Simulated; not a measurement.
The reference is SnSe2 in the CdI2 type structure (space group P-3m1, No. 164; a = 3.7936 Å, c = 5.7438 Å as relaxed with PBEsol-D3(BJ), which makes c clearly shorter than measured; layered, stacked along the Cartesian z axis).

Now apply this change: the layers are restacked (two layers a cell, second turned by 180° and not shifted, start P6_3/mmc; a/√3 is a third of the long diagonal of a hexagonal layer's cell, and shifts in brackets are in units of the in-plane vectors) and relaxed.

Levels (PAW): PBEsol-D3(BJ) (420 eV, no spin-orbit coupling); r2SCAN (500 eV, scalar-relativistic without spin-orbit coupling); HSE06 (420 eV, no spin-orbit coupling).

At the geometry relaxed with PBEsol-D3(BJ), these levels gave the following band gaps, in shuffled order: (a) 0.28 eV, (b) 0.62 eV, (c) 0.97 eV.

### Question
Match each gap to its level.

### Answer
(a) PBEsol-D3(BJ); (b) r2SCAN; (c) HSE06.

Single points use the geometry relaxed with PBEsol-D3(BJ). HSE06 gaps are upper bounds (no full band path). No phonon test of stability was made. All final runs are without spin polarisation. The zero or small gap of SnSe2 can change with the level of theory.
